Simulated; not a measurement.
DFT, PBE, plane waves, its soft PAW files of 3 December: TeSe2, long cell, atoms displaced (from the phase in space group 5, mp-1217269) (Se10Te5), 15 atoms. Basis and mesh were picked for this test and aren't claimed converged.

```
Item                                                            Result
------------------------------  --------------------------------------
cell                            4.60, 4.60, 26.43 Å; 91.4, 91.4, 56.8°
distance to the nearest atom                            2.38 to 2.63 Å
task                                                      single point
k mesh                                                           4×4×1
hamiltonian.xc                                                     pbe
kind of files                                                      paw
scf.occupations.method                                     fermi_dirac
scf.occupations.width                                          0.05 eV
output.forces                                                     true
binding of workers (--pin)                                         off
k-point pools (--kpoint-pools)                                       1
memory maximum (--max-ram)                                        8GiB
accuracy                                              medium (default)
basis.precision                                         auto (default)
basis.xc_grid                                              2 (default)
scf.eigensolver.kind                                    auto (default)
scf.convergence.dr2_threshold                    4.67018e-07 (default)
scf.lower_state_search                                 light (default)
k-points after symmetry                                             10
bands at the start                                                 135
electrons                                                          240
plane waves at Γ                                                  9187
cutoff (eV)                                                        420
FFT grid                                                     32×32×180
symmetry operations                                                  1
```

Settings of this run: scf.mixing.algorithm = anderson, scf.mixing.preconditioner = auto, scf.mixing.ndim = 1, scf.algorithm = auto; 4 threads.

```
iteration  dr2 (eV)    Hψ
---------  --------  ----
1            1.04e1  5324
2            1.16e0  1925
3           2.85e-1  1706
4           9.67e-2  1475
5           3.63e-2  1409
6           1.43e-2  1335
7           5.86e-3  1356
8           2.52e-3  1314
9           1.13e-3  1314
10          5.31e-4  1314
11          2.58e-4  1314
12          1.29e-4  1350
13          6.59e-5  1314
14          3.44e-5  1316
15          1.82e-5  1316
16          9.74e-6  1319
17          5.26e-6  1339
18          2.86e-6  1369
19          1.57e-6  1369
20          8.62e-7  1373
21          4.76e-7  1378
22          2.61e-7  3042
```

It converged after 22 SCF iterations.

**Question.** Which change of one setting makes this cycle converge in far fewer steps?

**Answer.** Several could match; the one computed here: scf.mixing.ndim = not set (11 SCF iterations) or scf.mixing.ndim = 16 (11 SCF iterations) or scf.mixing.ndim = 4 (12 SCF iterations), all else kept. In that run the program took: scf.eigensolver.kind band_cg, --slots 4. The first change moves the result by: energy under 0.001 meV/atom, forces (largest component) 0.065 meV/Å. Counts are of single runs.

Keys are those of the program.
